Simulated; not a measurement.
**La3Ni2O7 (space group I4/mmm, No. 139; non-magnetic; the bilayer Ruddlesden–Popper structure, known for this compound under high pressure, here relaxed at zero pressure)**

```cif
data_La6Ni4O14
_chemical_formula_sum 'La6 Ni4 O14'
_space_group_name_H-M_alt 'I4/mmm'
_space_group_IT_number 139
_space_group_name_Hall '-I 4 2'
_cell_length_a 3.79159
_cell_length_b 3.79159
_cell_length_c 20.01485
_cell_angle_alpha 90.000
_cell_angle_beta 90.000
_cell_angle_gamma 90.000
loop_
_atom_site_label
_atom_site_type_symbol
_atom_site_symmetry_multiplicity
_atom_site_Wyckoff_symbol
_atom_site_fract_x
_atom_site_fract_y
_atom_site_fract_z
_atom_site_occupancy
La1 La 2 b 0.00000 0.00000 0.50000 1
La2 La 4 e 0.00000 0.00000 0.32173 1
Ni1 Ni 4 e 0.00000 0.00000 0.09691 1
O1 O 8 g 0.00000 0.50000 0.09578 1
O2 O 4 e 0.00000 0.00000 0.20349 1
O3 O 2 a 0.00000 0.00000 0.00000 1
```
(The calculation used a cell of 12 atoms; values per cell refer to that cell.)

Method: PBEsol, without spin-orbit coupling. Γ-centred 12×12×12 mesh, Fermi–Dirac width 0.05 eV.

- Volume per atom = 11.99 Å³
- Density = 7.46 g/cm³
- Band gap = zero
- Total energy = -2835.997 eV/atom (σ→0; compares only within this code and set-up)

Stability against distortions was not tested. Seeded moments were not kept for the base. No Hubbard U is applied and the magnetic state is the run's own (La3Ni2O7 non-magnetic); only parallel starting moments on the two Ni atoms were tried; antiferromagnetic orders, some of which fit this cell, were not and can change the gap. All final runs are without spin polarisation. An odd electron count without spin: La3Ni2O7.
